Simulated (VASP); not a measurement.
# Ir: stress against strain

Ir (fcc, Fm-3m, 14.515 Å³/atom and stress up to 0.14 GPa in the relaxed cell, cube axes along x, y and z) under an equal strain ε along x and y, with z held. PBE in VASP (plane waves, PAW), 480 eV, 20×20×20 Γ-centred mesh, Methfessel-Paxton smearing 0.10 eV. Stress is positive for a compressed cell.

Here s stands for strain and y for stress xx.

| strain (%) | stress xx (GPa) |
|---|---|
| -3.00 | ? |
| -1.50 | 13.36 |
| -1.00 | 8.60 |
| -0.50 | 4.10 |
| 0.00 | -0.14 |
| 0.50 | -4.12 |
| 1.00 | -7.87 |
| 1.50 | -11.38 |

Fit y of the 7 rows that show it with a straight line. Means: s 0, y 0.364. About the means, the sum of products is -57.690 and the sum of squares of s is 7.0000; the slope is their ratio. Least squares gives y = 0.364 - 8.2414·s. Residuals (row less fit): 0.634, -0.005, -0.385, -0.504, -0.363, 0.007, 0.618; standard error 0.513 (degrees of freedom: 5). The slope gives the elastic constants C11 + C12 = about 820 GPa.

Q: Estimate the missing y (s = -3.00); what did the run itself give?

A: y = 0.364 - 8.2414 × (-3.0) = 25.088 GPa. The calculation gives 29.45 GPa, 4.362 GPa above the prediction (10.7 % of the range of y in the table). The row lies outside the fitted rows, so this is an extrapolation. From the scatter of the fitted rows alone, a prediction at this place has a standard error of 0.800 GPa, so the miss is 5.5 times that.

A polynomial of degree 2 through the 12 other runs of the series gives 29.19 there, so most of the miss is curvature that the fit leaves out. In a metal these values are sensitive to mesh and smearing; energies are taken to zero smearing, stresses follow the free energy. The runs aren't spin-polarised. Spin-orbit coupling is left out, which can shift these values for the heavy elements here. Rows are the converged runs of the series near zero and its far end; series whose fitted rows scatter by over a few per cent of the range, as at a crossing or softening among them, aren't shown in this form, nor equations of state whose B0' disagrees with the runs' pressures. Most that stay on the fit to the last digits aren't either.
